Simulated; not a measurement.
**Yb: biaxial strain −2.00 %, plane normal [001], relaxed out of plane**

The parent structure is Yb in the fcc (Cu type) structure (space group Fm-3m, No. 225; a = 5.069 Å). Axes: x, y, z lie along the cube axes.

Now apply this change: compressive biaxial strain of 2.00 % in the plane normal to [001], as in epitaxy on a mismatched substrate; the out-of-plane cell vector and the atoms relax.

The values are results of DFT with PBEsol, PAW potentials and a 420 eV plane-wave cutoff, no SOC, not measurements. Γ-centred 16×16×16 mesh, Fermi–Dirac width 0.05 eV.

- Volume per atom: 32.11 Å³ (base 32.57 Å³)
- Space group: I4/mmm (No. 139) (base Fm-3m (No. 225))
- Shortest interatomic distance: 351.3 pm (base 358.4 pm)
- Energy relative to the base (free energy F): +1.4 meV/atom
- Band gap: zero (base zero)
- Out-of-plane strain: +2.68 % (rough)
- Mean in-plane stress (compression positive): +0.4 GPa (rough)

Final structure (turned so that z lies along the plane normal):

```
Yb
1.0
    3.51276     0.00000     0.00000
    0.00000     3.51276     0.00000
    1.75638    -1.75638     2.60255
Yb
1
Direct
  0.00000   0.00000   0.00000
```

Cost of the whole job for the changed cell (relaxation, final SCF and bands): very roughly 40 core-seconds.

The state of the 4f shell was not checked for lower solutions. Without a gap, meshes like the base's 16×16×16 leave anisotropic stresses uncertain by several tenths of a GPa, and small strain energies with them. Stability against distortions was not tested. Seeded moments were not kept for the base. All final runs are without spin polarisation.
